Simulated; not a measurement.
A structure of polar orthorhombic HfO2 with two In and one O vacancy, 48 sites off equilibrium:

```
CELL_PARAMETERS angstrom
     10.58774     0.00000     0.00000
      0.00000    10.13816     0.00000
      0.00000     0.00000     5.10122
ATOMIC_POSITIONS crystal
  In 0.25890 0.38167 0.28845
  Hf 0.26624 0.86770 0.25507
  Hf 0.76622 0.36827 0.26754
  Hf 0.76891 0.86476 0.26622
  In 0.48794 0.37341 0.75934
  Hf 0.48320 0.86113 0.76028
  Hf 0.98384 0.36951 0.75765
  Hf 0.98247 0.86566 0.76033
  Hf 0.22263 0.12457 0.73638
  Hf 0.23103 0.63756 0.76201
  Hf 0.73511 0.13102 0.77087
  Hf 0.73361 0.63367 0.75954
  Hf 0.01494 0.13917 0.24859
  Hf 0.01618 0.63436 0.25854
  Hf 0.52529 0.12177 0.29095
  Hf 0.51678 0.62851 0.26010
  O  0.43158 0.46051 0.13737
  O  0.43021 0.97597 0.10403
  O  0.93363 0.46565 0.11603
  O  0.93338 0.97113 0.10687
  O  0.31800 0.47558 0.64388
  O  0.31897 0.96346 0.60785
  O  0.81957 0.46743 0.61150
  O  0.82006 0.96803 0.61457
  O  0.06963 0.02925 0.59740
  O  0.06743 0.53394 0.60873
  O  0.57283 0.02605 0.62629
  O  0.57630 0.53886 0.59889
  O  0.18721 0.03906 0.10764
  O  0.17618 0.54653 0.10823
  O  0.68563 0.02911 0.12586
  O  0.68200 0.52775 0.10172
  O  0.12697 0.26623 0.50184
  O  0.13424 0.77028 0.50474
  O  0.64455 0.25996 0.50839
  O  0.63637 0.77069 0.50744
  O  0.11677 0.26374 0.99062
  O  0.11372 0.77695 0.00822
  O  0.60103 0.25272 0.01361
  O  0.61438 0.76548 0.00796
  O  0.36419 0.73618 0.00305
  O  0.86157 0.23543 0.01214
  O  0.86610 0.73282 0.01284
  O  0.37948 0.21982 0.51969
  O  0.38707 0.73414 0.49877
  O  0.88837 0.23086 0.51243
  O  0.88466 0.73225 0.51434
```

All values below come from PBE (plane waves to 420 eV, PAW). Scalar-relativistic, without spin–orbit coupling. Its k-point mesh 2×2×4, Fermi–Dirac width 0.01 eV.

### Question
What forces act on the atoms (eV/Å, in the order given), and what is the pressure?

### Answer
| atom | Fx | Fy | Fz |
|---|---|---|---|
| In1 | -0.032 | 0.442 | 0.258 |
| Hf2 | -0.161 | -0.133 | 0.021 |
| Hf3 | -0.032 | 0.013 | -0.029 |
| Hf4 | 0.039 | -0.007 | -0.158 |
| In5 | 0.026 | 0.316 | -0.040 |
| Hf6 | 0.045 | -0.061 | -0.141 |
| Hf7 | 0.129 | 0.009 | -0.113 |
| Hf8 | -0.045 | 0.016 | -0.061 |
| Hf9 | -0.419 | -0.101 | -0.100 |
| Hf10 | 0.073 | -0.125 | -0.160 |
| Hf11 | 0.158 | 0.067 | -0.096 |
| Hf12 | 0.085 | 0.025 | -0.125 |
| Hf13 | -0.182 | -0.081 | -0.003 |
| Hf14 | 0.004 | 0.014 | -0.098 |
| Hf15 | 0.070 | 0.063 | 0.202 |
| Hf16 | -0.104 | -0.027 | -0.098 |
| O17 | -0.087 | -0.373 | -0.197 |
| O18 | -0.031 | 0.160 | -0.091 |
| O19 | -0.042 | 0.032 | 0.043 |
| O20 | -0.027 | -0.083 | 0.041 |
| O21 | 0.034 | -0.273 | -0.045 |
| O22 | 0.000 | -0.019 | 0.115 |
| O23 | -0.045 | 0.052 | 0.004 |
| O24 | 0.010 | -0.065 | 0.003 |
| O25 | 0.102 | 0.125 | 0.025 |
| O26 | -0.051 | 0.042 | 0.003 |
| O27 | 0.079 | 0.084 | 0.004 |
| O28 | -0.032 | -0.161 | 0.238 |
| O29 | 0.129 | 0.119 | -0.083 |
| O30 | 0.106 | -0.191 | 0.179 |
| O31 | -0.031 | 0.039 | -0.009 |
| O32 | -0.053 | 0.076 | -0.012 |
| O33 | 0.229 | 0.138 | -0.079 |
| O34 | -0.048 | 0.086 | 0.035 |
| O35 | -0.002 | -0.007 | 0.158 |
| O36 | -0.040 | -0.026 | 0.060 |
| O37 | 0.298 | 0.081 | 0.077 |
| O38 | 0.078 | 0.004 | 0.113 |
| O39 | -0.218 | 0.129 | -0.137 |
| O40 | 0.033 | 0.035 | 0.104 |
| O41 | 0.085 | -0.038 | 0.114 |
| O42 | 0.004 | -0.076 | 0.027 |
| O43 | -0.019 | -0.088 | 0.012 |
| O44 | 0.009 | 0.022 | -0.037 |
| O45 | -0.031 | -0.093 | 0.006 |
| O46 | -0.082 | -0.066 | 0.060 |
| O47 | -0.008 | -0.098 | 0.011 |

Pressure: 3.42 GPa.
